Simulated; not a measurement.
An input (PBEsol, PAW, cutoff 420 eV, scalar-relativistic without spin-orbit coupling):

Input:
```yaml
crystal:
  lattice:
    - [3.1639135552, 0, 0]
    - [0, 3.1639135552, 0]
    - [1.5819567776, -1.5819567776, 2.1646643153]
  atoms:
    - { symbol: N, position: [0.25, 0.25, 0.5] }
    - { symbol: Al, position: [0, 0, 0] }
basis: { ecutwfc: 420, ecutrho_ratio: 4, xc_grid: 2, fft_grid_basis: typed }
kpoints: { mp_grid: { grid: [13, 13, 13] } }
hamiltonian:
  xc: pbesol
  dispersion: none
  pseudopotentials: { kind: paw }
scf: { occupations: { method: fermi_dirac, width: 0.05 } }
relax: { f_tol: 0.005, max_steps: 50, cell: { stress_tol: 0.01, fix: [a, b, gamma] } }
output: { forces: true, stress: true }
checkpoint: { write: state.ck, write_every: 1000 }
```

Q: Which symmetry and how many k-points will the program report, and about how many plane waves at Γ?

A: Space group I-4m2 (ITA 119) with 8 operations, k-points 196 of 2197, and 411 plane waves at Γ.

Q: And the final pressure?

A: -3.59 GPa (compression positive).

The cells carry an imposed strain or load. No phonon test of stability was made. The cell was made from AlN in the zinc blende structure (space group F-43m, No. 216) by this change: biaxial strain +2.21 %, plane normal [001], relaxed out of plane. This is not the structure that AlN has at room temperature and ambient pressure.
